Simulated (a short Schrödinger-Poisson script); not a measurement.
System: symmetric double-gate stack, ZrO2 on p-type In0.53Ga0.47As, at 77 K.

```tsv
layer	material	thickness (nm)	Na (cm⁻³)
1	ZrO2	10.6	-
2	In0.53Ga0.47As	5	2e18
3	ZrO2	10.6	-
```

Constants are typed, rounded textbook-type inputs, not results; the design itself was drawn at random and stands for no fabricated device. ZrO2: permittivity 25, conduction-band edge (eV) 1.91, gap (eV) 5.7, electron mass (mₑ) 0.3. In0.53Ga0.47As: permittivity 13.9, conduction-band edge (eV) 0, gap (eV) 0.74, Nv at 300 K (cm⁻³) 7.7e18.

Channel valleys (confinement mass, in-plane density-of-states mass, number): Γ 0.041, 0.041, 1. At the gates, both at one voltage, the conduction-band edge of layer 1 lies 1.99 eV − eVg above the Fermi level of the channel. Gaps are held at their typed values at every temperature. Mesh 0.03 nm at interfaces.

From a short Schrödinger-Poisson script (our own, NumPy): 1D Poisson equation in equilibrium, electrons quantum, Hartree plus LDA exchange-correlation (BenDaniel-Duke, 12 states a valley, the channel's in-plane mass for all, wave functions ending at the dielectric), parabolic valleys, classical holes, full ionisation, no traps, pinning or gate leakage.

Task: List the lowest subbands of each valley and their electrons at Vg = 0.8 V.

Result: 
```tsv
valley	subband	energy from the Fermi level (meV)	electrons (cm⁻²)	share (%)
Γ	0	-180.9	3.10e12	100.0
Γ	1	914.8	< 1e6	0.0
```

All electrons: 3.10e12 cm⁻². Above a few 1e12 electrons/cm² a light Γ valley is non-parabolic and upper valleys begin to fill, which the model leaves out.
